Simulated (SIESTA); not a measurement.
SIESTA is run on a (001) slab of LiCl (cut from a parent of space group no. 225; 4 atoms in the cell), and the run fails. The aim is a self-consistent single point with DFT, GGA PBEsol, numerical atomic orbitals DZP, PseudoDojo PBEsol standard norm-conserving potentials (rewritten from UPF to PSML).

Cell that was meant: a = 3.5951 Å, b = 5.0842 Å, c = 16.5421 Å, α = 90.00°, β = 90.00°, γ = 135.00°.

Part of the input:

```
OccupationMPOrder            1
ElectronicTemperature        50.0 meV

MaxSCFIterations             2
SCF.Mixer.Method             Pulay
SCF.Mixer.Weight             0.1
SCF.Mixer.History            8
```

Output, abridged:

```
        iscf     Eharris(eV)        E_KS(eV)     FreeEng(eV)     dDmax    Ef(eV) dHmax(eV)
   scf:    1    -1287.508671    -1285.239893    -1285.239893  0.699194 -5.425612  2.390337
   scf:    2    -1285.409185    -1285.328675    -1285.328675  0.011391 -5.312641  1.908277
SCF_NOT_CONV: SCF did not converge in maximum number of steps (required).
SCF_NOT_CONV: SCF did not converge in maximum number of steps (required).
Geom step, scf iteration, dDmax, dHmax:    0     2      0.011391     0.140256
Geom step, scf iteration, dDmax, dHmax:    0     2      0.011391     0.140256

ABNORMAL_TERMINATION
ABNORMAL_TERMINATION
Stopping Program from Node:    0
Stopping Program from Node:    0
```

Problem. Find the mistake and give the fix.

Solution. The fault is an iteration limit that is too low. The loop is cut before its threshold is met, so whatever is printed at the end is not self-consistent. To fix it, raise the limit, or leave it to the default. The run ended unconverged after 2 iterations.

The sound input it was made from differs as follows (other fixes are possible):
```diff
-MaxSCFIterations             2
+MaxSCFIterations             150
```

With that input, the run converged in 11 iterations: free energy E − TS -1285.4387 eV; top of the valence band (on the code's own zero) -6.89 eV; gap on the k-point mesh 5.25 eV; pressure averaged over the cell with its vacuum -0.75 GPa; largest force (vector length) 0.667 eV/Å (DFT, GGA PBEsol, numerical atomic orbitals DZP, PseudoDojo PBEsol standard norm-conserving potentials (rewritten from UPF to PSML)).

On the sound input: the starting cell comes from a database of computed structures (which also holds hypothetical and non-ambient phases and stackings), without a prior relaxation at this level. The slab is cut from that crystal, and its faces are unrelaxed. Its atoms were displaced at random. Spin polarisation is off, which suits this closed-shell insulator; a gap of a slab can lie between surface states. Values carry the incompleteness of an atom-centred basis.
